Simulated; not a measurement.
Consider this model of molten Zr₄₀O₇₈. The frame is taken from the liquid, at a set temperature of 3300 K (mean kinetic temperature of the stretch 3505 K), run with the CHGNet potential and a short-range wall. O atoms were pushed apart under 1.9 Å during the dynamics, to hinder bonds among them. The volume is set by the preparation, not predicted. It is a model cell: composition and starting density were chosen by hand, and all elements were melted together. Formal charges leave 4 electrons over. Levels lie close to the Fermi energy in this frame, and no moments were tried. The stretch lasted under a few ps.

```yaml
crystal:
  lattice:
    - [11.53195, 0.00000, 0.00000]
    - [0.00000, 11.53195, 0.00000]
    - [0.00000, 0.00000, 11.53195]
  atoms:
    - { symbol: Zr, position: [0.09485, 0.43492, 0.55933] }
    - { symbol: Zr, position: [0.95705, 0.11622, 0.54332] }
    - { symbol: Zr, position: [0.33038, 0.16035, 0.24095] }
    - { symbol: Zr, position: [0.43456, 0.65541, 0.45937] }
    - { symbol: Zr, position: [0.47566, 0.29053, 0.85050] }
    - { symbol: Zr, position: [0.55430, 0.43724, 0.60453] }
    - { symbol: Zr, position: [0.38277, 0.23170, 0.51160] }
    - { symbol: Zr, position: [0.10361, 0.92445, 0.71925] }
    - { symbol: Zr, position: [0.55436, 0.34558, 0.15154] }
    - { symbol: Zr, position: [0.16113, 0.23805, 0.76667] }
    - { symbol: Zr, position: [0.14414, 0.92087, 0.29239] }
    - { symbol: Zr, position: [0.79194, 0.85071, 0.07862] }
    - { symbol: Zr, position: [0.21510, 0.35956, 0.03282] }
    - { symbol: Zr, position: [0.02386, 0.57880, 0.24661] }
    - { symbol: Zr, position: [0.35509, 0.90510, 0.48122] }
    - { symbol: Zr, position: [0.65370, 0.12231, 0.56163] }
    - { symbol: Zr, position: [0.56874, 0.76314, 0.69204] }
    - { symbol: Zr, position: [0.29843, 0.55094, 0.71006] }
    - { symbol: Zr, position: [0.91776, 0.34868, 0.11631] }
    - { symbol: Zr, position: [0.59039, 0.69194, 0.25495] }
    - { symbol: Zr, position: [0.02405, 0.45875, 0.83507] }
    - { symbol: Zr, position: [0.58434, 0.00237, 0.26580] }
    - { symbol: Zr, position: [0.93745, 0.09254, 0.87553] }
    - { symbol: Zr, position: [0.89487, 0.06721, 0.17094] }
    - { symbol: Zr, position: [0.80096, 0.33602, 0.77131] }
    - { symbol: Zr, position: [0.41681, 0.02135, 0.70776] }
    - { symbol: Zr, position: [0.15951, 0.72490, 0.49862] }
    - { symbol: Zr, position: [0.30161, 0.71637, 0.13282] }
    - { symbol: Zr, position: [0.73767, 0.64272, 0.89001] }
    - { symbol: Zr, position: [0.48151, 0.55066, 0.99147] }
    - { symbol: Zr, position: [0.31737, 0.44758, 0.31042] }
    - { symbol: Zr, position: [0.76657, 0.61440, 0.55178] }
    - { symbol: Zr, position: [0.65155, 0.10209, 0.04571] }
    - { symbol: Zr, position: [0.80647, 0.45049, 0.34666] }
    - { symbol: Zr, position: [0.84057, 0.87717, 0.38433] }
    - { symbol: Zr, position: [0.24969, 0.96855, 0.97548] }
    - { symbol: Zr, position: [0.81694, 0.86870, 0.66649] }
    - { symbol: Zr, position: [0.07461, 0.24687, 0.35909] }
    - { symbol: Zr, position: [0.49859, 0.86323, 0.97796] }
    - { symbol: Zr, position: [0.03906, 0.72266, 0.94462] }
    - { symbol: O, position: [0.97974, 0.38054, 0.68505] }
    - { symbol: O, position: [0.60194, 0.41600, 0.98487] }
    - { symbol: O, position: [0.72515, 0.64606, 0.70731] }
    - { symbol: O, position: [0.78767, 0.17622, 0.11830] }
    - { symbol: O, position: [0.32960, 0.82488, 0.99236] }
    - { symbol: O, position: [0.82475, 0.15648, 0.62717] }
    - { symbol: O, position: [0.31027, 0.22485, 0.86508] }
    - { symbol: O, position: [0.18271, 0.42590, 0.72531] }
    - { symbol: O, position: [0.41714, 0.99096, 0.32187] }
    - { symbol: O, position: [0.52009, 0.14126, 0.93280] }
    - { symbol: O, position: [0.47757, 0.78277, 0.12950] }
    - { symbol: O, position: [0.14173, 0.70114, 0.07970] }
    - { symbol: O, position: [0.11546, 0.58447, 0.85313] }
    - { symbol: O, position: [0.02477, 0.21141, 0.18130] }
    - { symbol: O, position: [0.89668, 0.32063, 0.28150] }
    - { symbol: O, position: [0.02734, 0.46697, 0.06584] }
    - { symbol: O, position: [0.95113, 0.22395, 0.77845] }
    - { symbol: O, position: [0.08134, 0.08614, 0.65191] }
    - { symbol: O, position: [0.76486, 0.80251, 0.53587] }
    - { symbol: O, position: [0.87596, 0.51496, 0.16818] }
    - { symbol: O, position: [0.74727, 0.97290, 0.20138] }
    - { symbol: O, position: [0.83218, 0.46074, 0.88090] }
    - { symbol: O, position: [0.31953, 0.74779, 0.53761] }
    - { symbol: O, position: [0.63614, 0.68186, 0.01717] }
    - { symbol: O, position: [0.90734, 0.70908, 0.05460] }
    - { symbol: O, position: [0.25728, 0.59142, 0.40752] }
    - { symbol: O, position: [0.12514, 0.32696, 0.90140] }
    - { symbol: O, position: [0.13666, 0.87374, 0.88487] }
    - { symbol: O, position: [0.45969, 0.47042, 0.42586] }
    - { symbol: O, position: [0.18530, 0.89744, 0.55723] }
    - { symbol: O, position: [0.70405, 0.40945, 0.18859] }
    - { symbol: O, position: [0.74113, 0.75221, 0.20582] }
    - { symbol: O, position: [0.12353, 0.08332, 0.87589] }
    - { symbol: O, position: [0.62388, 0.38723, 0.75313] }
    - { symbol: O, position: [0.43896, 0.30416, 0.31093] }
    - { symbol: O, position: [0.42913, 0.80092, 0.80394] }
    - { symbol: O, position: [0.69830, 0.44925, 0.49555] }
    - { symbol: O, position: [0.18705, 0.34685, 0.25414] }
    - { symbol: O, position: [0.61196, 0.67236, 0.43822] }
    - { symbol: O, position: [0.30810, 0.56733, 0.17600] }
    - { symbol: O, position: [0.05623, 0.09006, 0.36183] }
    - { symbol: O, position: [0.82172, 0.03250, 0.47647] }
    - { symbol: O, position: [0.53742, 0.26805, 0.55890] }
    - { symbol: O, position: [0.37212, 0.01107, 0.87101] }
    - { symbol: O, position: [0.52690, 0.53339, 0.17826] }
    - { symbol: O, position: [0.28019, 0.22778, 0.09219] }
    - { symbol: O, position: [0.05502, 0.46286, 0.35978] }
    - { symbol: O, position: [0.65748, 0.95562, 0.62835] }
    - { symbol: O, position: [0.99123, 0.28953, 0.51223] }
    - { symbol: O, position: [0.37683, 0.41223, 0.05519] }
    - { symbol: O, position: [0.22155, 0.01752, 0.17231] }
    - { symbol: O, position: [0.23497, 0.17446, 0.39021] }
    - { symbol: O, position: [0.88945, 0.52954, 0.49367] }
    - { symbol: O, position: [0.95528, 0.90506, 0.25604] }
    - { symbol: O, position: [0.48124, 0.59081, 0.60688] }
    - { symbol: O, position: [0.63140, 0.12946, 0.38210] }
    - { symbol: O, position: [0.50818, 0.99469, 0.09642] }
    - { symbol: O, position: [0.70598, 0.83442, 0.80245] }
    - { symbol: O, position: [0.28287, 0.11610, 0.68171] }
    - { symbol: O, position: [0.89585, 0.70192, 0.82125] }
    - { symbol: O, position: [0.47983, 0.86741, 0.56761] }
    - { symbol: O, position: [0.62208, 0.87005, 0.33797] }
    - { symbol: O, position: [0.97456, 0.71712, 0.34951] }
    - { symbol: O, position: [0.56530, 0.14338, 0.72837] }
    - { symbol: O, position: [0.23228, 0.79342, 0.27646] }
    - { symbol: O, position: [0.33770, 0.57380, 0.87395] }
    - { symbol: O, position: [0.94725, 0.93722, 0.77860] }
    - { symbol: O, position: [0.66900, 0.94655, 0.97758] }
    - { symbol: O, position: [0.38790, 0.39689, 0.64609] }
    - { symbol: O, position: [0.42664, 0.08090, 0.51328] }
    - { symbol: O, position: [0.00440, 0.84951, 0.56978] }
    - { symbol: O, position: [0.10821, 0.61976, 0.62869] }
    - { symbol: O, position: [0.96459, 0.98011, 0.02531] }
    - { symbol: O, position: [0.22877, 0.36596, 0.50595] }
    - { symbol: O, position: [0.57504, 0.19004, 0.17437] }
    - { symbol: O, position: [0.42381, 0.75856, 0.30493] }
    - { symbol: O, position: [0.77262, 0.18952, 0.89086] }
    - { symbol: O, position: [0.57410, 0.57062, 0.85064] }
```

All values below come from PBE, scalar-relativistic without spin-orbit coupling (plane waves to 420 eV, PAW). Sampling: the zone centre alone; Fermi-Dirac width 0.1 eV; no spin polarisation. One k-point is coarse where levels lie close to the Fermi energy, as here: forces can move by some tenths of an eV/Å on a denser mesh.

Problem. What static pressure (without the ions' kinetic part) does the frame have on this sampling and cutoff?

Solution. 8.25 GPa

Problem. Give the DFT forces beside those of the CHGNet potential, and the mean absolute difference of the components.

Solution. 
| atom | Fx | Fy | Fz | Fx CHGNet | Fy CHGNet | Fz CHGNet |
|---|---|---|---|---|---|---|
| Zr1 | -3.81 | 2.50 | -1.14 | -3.86 | 2.66 | -0.88 |
| Zr2 | 1.26 | 0.41 | -0.64 | 1.53 | 0.64 | -1.18 |
| Zr3 | 0.09 | -1.11 | 1.15 | 0.48 | -1.11 | 1.16 |
| Zr4 | 0.35 | -2.99 | -5.13 | 0.79 | -3.19 | -6.39 |
| Zr5 | 1.54 | -3.56 | 0.89 | 1.98 | -3.09 | 0.81 |
| Zr6 | 0.38 | -1.39 | -1.90 | 0.92 | -1.53 | -1.85 |
| Zr7 | -3.04 | 3.94 | -0.31 | -3.84 | 5.72 | -0.84 |
| Zr8 | 0.85 | 1.31 | -2.67 | 0.81 | 0.70 | -2.30 |
| Zr9 | -0.14 | 5.57 | 0.06 | -0.60 | 6.17 | -0.76 |
| Zr10 | 1.50 | -4.61 | -2.46 | 1.07 | -4.89 | -2.70 |
| Zr11 | -3.40 | 3.75 | -1.17 | -4.43 | 4.93 | -0.17 |
| Zr12 | 0.91 | -2.45 | -0.96 | 0.75 | -2.52 | -1.46 |
| Zr13 | 1.23 | 1.98 | 3.90 | 0.81 | 3.00 | 4.11 |
| Zr14 | -0.76 | 2.23 | -1.64 | -0.68 | 1.71 | -2.18 |
| Zr15 | -1.89 | 5.13 | -4.58 | -1.70 | 5.35 | -6.37 |
| Zr16 | 0.53 | -1.50 | -0.70 | 1.16 | -1.28 | -0.51 |
| Zr17 | -1.20 | 1.68 | 1.86 | -0.55 | 1.29 | 2.13 |
| Zr18 | 0.89 | 0.02 | 1.61 | 1.00 | 0.09 | 1.55 |
| Zr19 | -2.48 | -0.97 | -0.28 | -2.56 | -1.16 | -0.80 |
| Zr20 | -1.49 | 0.48 | -1.10 | -2.34 | -0.03 | -1.03 |
| Zr21 | -2.05 | -0.57 | 0.97 | -2.70 | -1.30 | 1.16 |
| Zr22 | -3.69 | 3.42 | 2.33 | -4.07 | 4.47 | 1.34 |
| Zr23 | -1.05 | -1.24 | 0.79 | -0.92 | -1.88 | 0.55 |
| Zr24 | 6.14 | 0.83 | 1.19 | 6.46 | 0.00 | 1.02 |
| Zr25 | -0.85 | -3.68 | 0.76 | -1.19 | -3.36 | 0.24 |
| Zr26 | 3.04 | 0.77 | 0.33 | 3.41 | 0.80 | 1.17 |
| Zr27 | -4.61 | -0.99 | -0.49 | -5.60 | -0.72 | -0.34 |
| Zr28 | 1.41 | 4.39 | 2.63 | 2.33 | 4.49 | 1.92 |
| Zr29 | 1.07 | -1.46 | -1.15 | 1.41 | -1.32 | -1.56 |
| Zr30 | 1.92 | -0.01 | 0.58 | 1.70 | 0.11 | 0.73 |
| Zr31 | 1.01 | 1.03 | 1.04 | 1.06 | 1.35 | 1.10 |
| Zr32 | -1.42 | 0.90 | -2.98 | -2.66 | 1.24 | -2.52 |
| Zr33 | -1.91 | 1.26 | -5.36 | -2.49 | 1.59 | -5.32 |
| Zr34 | -0.30 | -1.64 | -2.19 | -0.68 | -0.87 | -1.64 |
| Zr35 | -1.13 | -0.97 | -1.25 | -1.48 | -0.92 | -0.43 |
| Zr36 | -2.55 | 3.51 | 0.87 | -2.36 | 3.81 | 0.83 |
| Zr37 | 1.08 | 2.84 | 5.56 | 1.17 | 3.22 | 6.85 |
| Zr38 | 0.99 | 5.28 | -3.65 | 0.72 | 6.13 | -2.74 |
| Zr39 | 2.30 | 0.08 | -0.10 | 2.35 | 0.09 | -0.57 |
| Zr40 | -0.99 | 0.49 | -1.05 | -1.10 | 0.29 | -1.82 |
| O41 | -1.19 | 3.14 | 0.89 | -1.25 | 3.17 | 0.95 |
| O42 | -2.51 | -2.11 | 0.23 | -2.90 | -2.75 | 0.20 |
| O43 | -1.25 | -0.85 | -0.36 | -1.77 | -0.48 | 0.00 |
| O44 | 1.02 | 2.45 | -0.48 | 1.20 | 3.17 | -0.17 |
| O45 | -1.22 | -0.54 | 0.01 | -1.30 | -1.01 | 0.02 |
| O46 | -3.76 | 2.34 | 1.99 | -3.97 | 2.39 | 2.54 |
| O47 | 1.20 | 3.04 | -0.52 | 0.89 | 3.33 | -0.64 |
| O48 | -0.15 | -1.20 | -0.43 | -0.43 | -1.45 | -0.37 |
| O49 | -1.96 | 1.35 | -0.34 | -2.73 | 1.19 | 0.04 |
| O50 | 0.72 | 4.04 | 0.42 | 0.99 | 3.86 | 0.30 |
| O51 | 0.96 | -1.35 | -2.21 | 1.49 | -1.31 | -1.88 |
| O52 | -1.53 | -0.32 | 0.19 | -1.82 | -0.41 | 0.65 |
| O53 | 0.94 | 3.35 | 1.19 | 1.49 | 4.36 | 1.31 |
| O54 | -0.70 | -0.42 | -2.27 | -0.64 | -1.03 | -2.37 |
| O55 | -0.90 | -0.07 | 3.28 | -0.75 | -0.16 | 3.63 |
| O56 | 3.84 | -1.12 | -1.67 | 4.53 | -0.81 | -1.81 |
| O57 | 1.76 | 0.19 | 1.56 | 2.24 | 0.11 | 1.23 |
| O58 | 0.08 | 0.16 | 0.59 | 0.13 | 0.38 | 0.94 |
| O59 | -0.15 | -3.89 | -4.84 | -0.49 | -4.81 | -6.63 |
| O60 | 0.11 | 1.10 | 4.06 | -0.31 | 1.38 | 4.59 |
| O61 | 1.29 | 0.71 | -0.91 | 1.99 | 0.64 | -0.79 |
| O62 | 1.11 | 0.32 | -0.25 | 1.14 | 0.91 | 0.08 |
| O63 | -0.70 | -1.46 | 2.66 | -0.58 | -1.32 | 3.22 |
| O64 | -0.10 | 2.03 | 0.75 | -0.55 | 2.31 | 1.54 |
| O65 | -0.61 | 1.34 | -0.81 | -0.73 | 1.53 | -0.73 |
| O66 | -0.59 | 0.07 | 0.52 | -0.56 | -0.04 | 0.45 |
| O67 | -3.13 | 0.66 | 0.39 | -3.16 | 0.55 | 0.35 |
| O68 | -0.26 | -2.63 | -0.06 | -0.01 | -2.80 | 0.43 |
| O69 | -1.05 | 1.89 | 0.32 | -1.05 | 1.84 | 0.32 |
| O70 | 3.04 | 0.72 | -0.47 | 3.69 | 0.90 | -1.43 |
| O71 | 1.00 | -1.06 | 2.28 | 1.49 | -0.99 | 2.61 |
| O72 | 1.34 | 0.07 | 0.74 | 1.65 | 0.36 | 0.67 |
| O73 | -0.47 | 0.70 | -0.33 | -0.62 | 1.04 | -0.36 |
| O74 | 1.28 | -1.79 | -0.01 | 1.15 | -2.07 | 0.08 |
| O75 | -2.31 | -1.58 | -1.15 | -2.33 | -2.04 | -1.05 |
| O76 | 3.34 | 0.28 | -1.93 | 3.28 | 0.42 | -2.12 |
| O77 | -0.51 | 0.10 | 0.18 | -0.51 | -0.04 | -0.23 |
| O78 | 2.01 | 0.10 | -1.27 | 1.86 | 0.03 | -1.61 |
| O79 | 1.08 | -1.30 | -0.34 | 1.02 | -1.10 | 0.05 |
| O80 | -0.92 | -4.18 | 1.11 | -0.41 | -5.26 | 1.56 |
| O81 | -2.75 | -4.35 | 1.64 | -2.86 | -6.54 | 1.26 |
| O82 | 0.28 | -3.87 | -2.61 | -0.16 | -3.94 | -3.11 |
| O83 | 1.80 | 0.20 | -0.86 | 2.06 | -0.13 | -0.87 |
| O84 | 0.00 | -1.16 | 0.95 | 0.19 | -1.49 | 0.39 |
| O85 | -0.23 | 1.52 | 0.50 | -0.39 | 2.10 | 0.80 |
| O86 | 0.71 | -3.38 | 0.59 | 0.66 | -4.01 | 1.16 |
| O87 | -0.58 | 0.74 | 0.94 | -0.56 | 0.72 | 1.02 |
| O88 | 0.39 | 0.64 | 0.58 | 0.26 | 0.74 | 0.69 |
| O89 | 0.51 | -1.76 | -1.79 | 0.54 | -1.28 | -1.93 |
| O90 | 1.49 | -0.39 | -1.50 | 1.35 | -0.34 | -1.38 |
| O91 | 0.15 | -0.35 | -0.92 | -0.03 | -0.48 | -1.05 |
| O92 | 3.13 | -0.67 | -0.49 | 3.44 | -0.22 | -0.19 |
| O93 | 2.11 | -0.27 | -0.28 | 3.41 | -0.88 | -0.97 |
| O94 | 0.33 | 1.28 | 0.00 | 0.97 | 1.40 | -0.63 |
| O95 | -0.38 | 2.98 | 4.88 | -0.38 | 3.39 | 5.78 |
| O96 | 0.22 | -0.82 | 1.61 | 0.22 | -0.67 | 1.61 |
| O97 | -0.84 | 0.28 | 0.42 | -1.01 | 0.23 | 0.46 |
| O98 | -1.46 | -1.94 | -0.28 | -1.42 | -2.00 | -0.44 |
| O99 | 0.46 | 1.40 | -0.89 | 0.71 | 1.09 | -1.31 |
| O100 | 1.34 | 0.08 | 0.66 | 1.42 | 0.19 | 0.57 |
| O101 | 3.18 | -1.67 | 2.93 | 3.50 | -1.46 | 3.52 |
| O102 | 2.06 | -3.09 | 2.35 | 2.61 | -3.90 | 2.99 |
| O103 | 0.99 | -0.92 | 0.43 | 0.81 | -0.90 | 0.39 |
| O104 | -2.48 | -0.67 | -0.88 | -2.58 | -0.64 | -1.02 |
| O105 | -0.53 | -2.18 | 0.59 | -0.41 | -2.25 | 0.96 |
| O106 | 0.45 | -0.83 | -0.91 | 0.26 | -0.88 | -0.97 |
| O107 | -2.03 | 1.27 | 0.46 | -1.95 | 1.71 | 0.64 |
| O108 | 2.00 | -2.24 | 0.19 | 2.16 | -2.62 | 0.10 |
| O109 | -0.52 | -0.03 | 2.37 | -0.63 | -0.19 | 2.46 |
| O110 | 0.83 | -3.17 | 1.49 | 0.95 | -4.75 | 1.91 |
| O111 | -2.93 | -0.22 | 0.79 | -3.10 | -0.54 | 0.80 |
| O112 | 1.89 | -0.51 | -1.36 | 1.87 | -0.64 | -1.50 |
| O113 | -2.61 | 0.37 | 1.23 | -2.43 | 0.55 | 1.78 |
| O114 | 1.60 | -1.68 | -1.51 | 1.85 | -1.94 | -1.84 |
| O115 | -0.49 | -3.51 | 0.60 | -0.42 | -4.48 | 0.91 |
| O116 | 1.18 | -2.18 | 3.75 | 0.99 | -2.27 | 3.85 |
| O117 | 0.59 | 0.33 | -0.12 | 0.41 | 0.27 | 0.01 |
| O118 | 0.29 | 1.83 | -1.91 | 0.20 | 2.40 | -2.73 |
(forces in eV/Å)
Mean absolute difference 0.336 eV/Å against an r.m.s. DFT component of 1.92 eV/Å.
